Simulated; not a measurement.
A user runs the unnamed code on TaS₂ (P6_3/mmc, 6 atoms in the cell) and asks whether the run is sound. The aim is a self-consistent single point with DFT, LDA (PW92), plane waves, default PAW files made with PBE.

Input:

Unnamed-code input:
```yaml
crystal:
  lattice:
    - [3.338520, 0.000000, 0.000000]
    - [-1.669260, 2.891243, 0.000000]
    - [0.000000, 0.000000, 12.551070]
  atoms:
    - { symbol: Ta, position_ang: [0.000000, 0.000000, 3.137767] }
    - { symbol: Ta, position_ang: [0.000000, 0.000000, 9.413303] }
    - { symbol: S, position_ang: [-0.000002, 1.927496, 1.588087] }
    - { symbol: S, position_ang: [1.669262, 0.963747, 10.962983] }
    - { symbol: S, position_ang: [1.669262, 0.963747, 7.863622] }
    - { symbol: S, position_ang: [-0.000002, 1.927496, 4.687448] }
basis:
  ecutwfc: 50
kpoints:
  mp_grid:
    grid: [8, 8, 2]
hamiltonian:
  xc: lda
  pseudopotentials:
    kind: paw
scf:
  occupations:
    method: methfessel_paxton
    width: 0.0037 Ry
output:
  forces: true
  eigenvalues: true
  stress: true
```

Output, abridged:

```
   [... lines left out ...]
WARN dft: RAYON_NUM_THREADS=1 ignored (pool sized by the plan → 1); use --threads N
Pseudopotentials: kind: paw
Pseudopotential: Ta, paw, valence charge 13
Pseudopotential: S, paw, valence charge 6
Crystal: 6 atoms, lattice volume = 121.149 Å³
Basis set: ecut = 50 eV, 81 PW (Γ)
Bands: 31, of which v1, the nominal top of the filled ones, is band 25 counted from 1 (24 counted from 0)
Symmetry: 24 space group operations
Space group: P63/mmc (ITA 194), of the structure as read, at distance tolerance 4.9e-5 Å
k-points: 20 of 128
PAW frozen core: Ta, regenerated for the run's functional, and the local potential with it
PAW frozen core: S, regenerated for the run's functional, and the local potential with it
Initial density: superposition of atomic densities (neutral atoms: chi_scale 0, normalization atom), corrected by the library's trained network
Initial wavefunctions: pseudopotential atomic-orbital guess
Eigensolver: davidson
Functional: x = slater, c = lda
SCF iter   1: F=—  HF=-22528.660005 eV  |F-HF|=—  |Δ(HF+E_count)|=         —  Δρ=3.63e-1  dr2=1.81e2  ethr=1.77e-3  ⟨swp⟩=1.0  Hψ=1927  notcnv=0
all-band conjugate gradients solve this SCF's bands
preconditioner: auto → LDOS
SCF iter   2: F=—  HF=-22389.672895 eV  |F-HF|=—  |Δ(HF+E_count)|=    1.39e2  S|Δr|=    0.00e0  Δρ=5.86e-2  dr2=1.62e1  ethr=1.77e-3  ⟨swp⟩=4.3  Hψ=1904  notcnv=0  defer=27
   [... lines left out ...]
SCF iter   7: F=—  HF=-22385.764741 eV  |F-HF|=—  |Δ(HF+E_count)|=   5.36e-5  S|Δr|=    0.00e0  Δρ=7.55e-5  dr2=2.20e-5  ethr=4.34e-7  ⟨swp⟩=2.1  Hψ=841  notcnv=0  defer=30
SCF iter   8: F=—  HF=-22385.764739 eV  |F-HF|=—  |Δ(HF+E_count)|=   2.10e-6  S|Δr|=    0.00e0  Δρ=2.48e-5  dr2=2.54e-6  ethr=4.41e-8  ⟨swp⟩=1.4  Hψ=636  notcnv=0  defer=30
SCF iter   9: F=-22385.764738 eV  HF=-22385.764738 eV  |F-HF|=2.17e-8  |Δ(HF+E_count)|=   4.54e-7  S|Δr|=    0.00e0  Δρ=2.62e-6  dr2=2.56e-8  ethr=2.00e-10  ⟨swp⟩=8.9  Hψ=2782  notcnv=0
SCF 1 converged in 9 iterations: F = -22385.764738 eV  dr2 = 2.56e-8
Stability not checked (fill_not_monotonic)
Free energy (F): -22385.764738 eV
Internal energy: -22385.763587 eV  (E = F + TS)
E sigma→0 (E₀):  -22385.764450 eV
Entropy (-TS):   -0.001151 eV (-0.192 meV/atom)
Fermi energy:    11.836724 eV
--- Forces (eV/Å), atoms counted from 1 ---
  atom   1  Ta     0.00000000     0.00000000     0.00000000
  atom   2  Ta     0.00000000    -0.00000000     0.00000000
  atom   3  S      0.00000000     0.00000000     5.66750896
   [... lines left out ...]
  atom   6  S      0.00000000     0.00000000    -5.66750896
--- Stress (GPa, compression-positive) ---
      -97.019571       0.000000       0.000000
        0.000000     -97.019571       0.000000
        0.000000       0.000000     -95.606372
  P = ⅓ Tr σ = -96.5485 GPa (-965.485 kbar)
  The stress holds the Pulay correction. Without it, at fixed plane waves, as pw.x and ABINIT print it: P = -679.2382 GPa
```

Task: Is anything amiss in this input, and did it matter?

Result: The run is not sound. The fault is this: a cutoff meant in Ry typed as a bare number, read as eV. A bare number is read in the key's own unit, and eV, Ry (13.6 eV) and Ha (27.2 eV) lie far apart, so the setting ends up far from the one that was meant. To fix it, convert the value to the unit that the key expects. The run converged in 9 iterations without an error; against the sound input the free energy goes up by 77.4 eV/atom, the pressure goes from -5.43 to -96.55 GPa and the largest force goes from 0.281 to 5.668 eV/Å. At a fixed set of plane waves, without the program's Pulay estimate, the pressure is -679.24 GPa against -5.45 GPa.

The sound input it was made from differs as follows (other fixes are possible):
```diff
-basis:
-  ecutwfc: 50
```

With that input, the run converged in 8 iterations: free energy E − TS (on the zero of these files) -22849.9458 eV; Fermi level (on the code's own zero) 8.71 eV; pressure -5.43 GPa; largest force (vector length) 0.281 eV/Å (DFT, LDA (PW92), plane waves, default PAW files made with PBE).

On the sound input: the starting cell comes from a database of computed structures (which also holds hypothetical and non-ambient phases and stackings), without a prior relaxation at this level. Spin-orbit coupling is off. Spin polarisation is off. With a pressure of about -5 GPa the cell is away from its equilibrium volume at this level. The unnamed code's pressure includes its estimate of the finite-basis (Pulay) stress.
